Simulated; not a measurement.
Cost and result by functional for the adsorption energy of CO on the 1x1 (111) surface of rock-salt TiN (cut with top plane N), one in a 2x2 cell, started at the site 'hollow Ti', in the program (plane waves, PAW). Single points on the PBE structure, on one kind of machine; costs are rough ratios of the slab run's core time (references not counted) to the cheapest single point. r2SCAN's cost holds its higher cutoff (500 against 420 eV). Differences are taken against r2SCAN for comparison alone: no measured value is at hand, so the table doesn't rank accuracy.

Host crystal: rock-salt TiN, a metal or without a clear band gap (PBE).

Set-up: 30 atoms, 6.9 Å thick at the start under the adsorbate (thin: gaps and levels are the slab's own); mesh 5x5x1; 0.1 eV smearing; dipole correction on; 12 atoms held, the rest relaxed; start symmetry kept, larger cells not searched; no spin, no spin-orbit, no U, no dispersion correction. At the end no host atom lies within bonding distance. In PBE it is, or lies within 0.03 eV of, the lowest of the starts that converged. These notes are the PBE run's. Adsorption energies are against CO(g). A negative adsorption energy means that the adsorbate is more stable on the surface than in its reference.

```tsv
functional	relative cost	adsorption energy (eV)	less r2SCAN (eV)
RPBE	1	-0.01	0.01
r2SCAN	2	-0.02	0.00
PBE (the relaxed run's value)	–	-0.01	0.01
```

The values span 0.01 eV, while the single points' costs differ by a factor of roughly 2. Differences are of unrounded values.

The program is a first-principles code.
